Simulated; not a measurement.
## SrTe (Pm-3m, No. 221, 2 atoms in the cell; start mp-10653; a measured phase of this formula has another space group)

All values below come from G0W0@PBEsol (hard PAW, contour deformation, complete-basis limit).

Run with largest k mesh 8×8×8 (not extrapolated in the mesh).

Cell (relaxed with PBEsol):

```cif
data_SrTe
_chemical_formula_sum 'Sr1 Te1'
_space_group_name_H-M_alt 'Pm-3m'
_space_group_IT_number 221
_space_group_name_Hall '-P 4 2 3'
_cell_length_a 4.02482
_cell_length_b 4.02482
_cell_length_c 4.02482
_cell_angle_alpha 90.000
_cell_angle_beta 90.000
_cell_angle_gamma 90.000
loop_
_atom_site_label
_atom_site_type_symbol
_atom_site_symmetry_multiplicity
_atom_site_Wyckoff_symbol
_atom_site_fract_x
_atom_site_fract_y
_atom_site_fract_z
_atom_site_occupancy
Sr1 Sr 1 a 0.00000 0.00000 0.00000 1
Te1 Te 1 b 0.50000 0.50000 0.50000 1
```

For SrTe (Pm-3m, No. 221, 2 atoms in the cell; start mp-10653; a measured phase of this formula has another space group), the band gap comes out as 1.40 eV.

Note: the gap holds a correction of +0.17 eV to the complete basis.

Spin–orbit coupling is not included; with these elements it can move the gap by several tenths of an eV or more.

Computed values are for the static lattice.

A start named mp-… is a Materials Project structure, which need not be a measured phase.

The program is an electronic-structure code.
